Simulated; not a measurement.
Several settings converged on Pd (Fm-3m, 1 atom in the cell)

```
Pd
1.0
    0.00000     1.95084     1.95084
    1.95084     0.00000     1.95084
    1.95084     1.95084     0.00000
Pd
1
Direct
  0.00000   0.00000   0.00000
```

Base method: PBE (plane waves, PAW).

Base settings: basis.ecutwfc = 30.9 Ry; kpoints.mp_grid.grid = 14 14 14; hamiltonian.xc = pbe; hamiltonian.pseudopotentials = {kind: paw} (the program's default PAW files); scf.occupations.method = fermi_dirac; scf.occupations.width = 0.0073 Ry.

The count of work is k-points × plane waves × bands × iterations; it is no time. 

**The cutoff for other potential files**

Level: DFT, PBE, plane waves, harder PAW files (source: dft).

In this ladder: hamiltonian.pseudopotentials = {kind: paw, source: dft}.

The second cell is the first with its lattice scaled by 0.98.

The mesh stays at the base's, so the ladder's end is converged at best in this setting alone.

The first pressure column holds the program's estimate of the finite-basis (Pulay) stress, which hides part of the cutoff error; the other is without it.

Only quantities that move along the ladder and can be compared are tabulated.

```tsv
basis.ecutwfc	free energy less the last step's (meV/atom)	energy of the compressed cell less the first (meV/atom)	pressure (GPa)	pressure without the Pulay estimate (GPa)	count of work / last
19.8 Ry	17667.46	-3.78	-6.50	-765.75	0.12
24.3 Ry	4300.15	-3.37	-5.70	-251.22	0.13
30.9 Ry	352.37	69.82	5.24	-27.23	0.20
37.5 Ry	13.39	69.62	6.13	4.02	0.27
44.1 Ry	1.00	70.03	6.19	6.19	0.38
52.9 Ry	0.50	70.06	6.19	6.18	0.46
66.1 Ry	0.28	70.07	6.20	6.18	0.67
88.2 Ry	0.00	70.09	6.20	6.19	1.0
```

Coarsest basis.ecutwfc that holds the free energy within 2 meV/atom of the last step, with all finer ones: 44.1 Ry, at 0.38 of the last step's count of work; the step before is off by 13 meV/atom.

Coarsest basis.ecutwfc that holds the pressure within 0.5 GPa of the last step, with all finer ones: 37.5 Ry, at 0.27 of the last step's count of work; the step before is off by 0.96 GPa.

Coarsest basis.ecutwfc that holds the energy of the compressed cell less the first within 1 meV/atom of the last step, with all finer ones: 30.9 Ry, at 0.20 of the last step's count of work; the step before is off by 73 meV/atom.

The energy difference between the two cells stays within 1 meV/atom of the last step's from 30.9 Ry on, the total only from 44.1 Ry on: much of the error is common to both cells and cancels.

Two neighbours can agree and both be off: 19.8 Ry and 24.3 Ry differ by 0.41 meV/atom in the energy of the compressed cell less the first, yet lie about 73 meV/atom from the last step.

At the lowest cutoff the pressure without the Pulay estimate lies 772 GPa under the last step's, the usual sign of Pulay stress in an incomplete plane-wave basis.

**The density cutoff**

The second cell is the first with its lattice scaled by 0.98.

The mesh stays at the base's, so the ladder's end is converged at best in this setting alone.

Only quantities that move along the ladder and can be compared are tabulated.

```tsv
basis.ecutrho_ratio	energy of the compressed cell less the first (meV/atom)
2	69.82
3	70.53
4	70.53
5	70.53
6	70.53
8	70.53
10	70.53
12	70.53
16	70.53
```

Coarsest basis.ecutrho_ratio that holds the energy of the compressed cell less the first within 0.2 meV/atom of the last step, with all finer ones: 3; the step before is off by 0.71 meV/atom.

On the base run: the starting cell has typed, rounded lattice constants, without a prior relaxation at this level. Its lattice was rescaled by up to half a per cent. Spin polarisation is off. In the base run, with a pressure of about 6 GPa the cell is away from its equilibrium volume at this level.

Keys are those of the program.
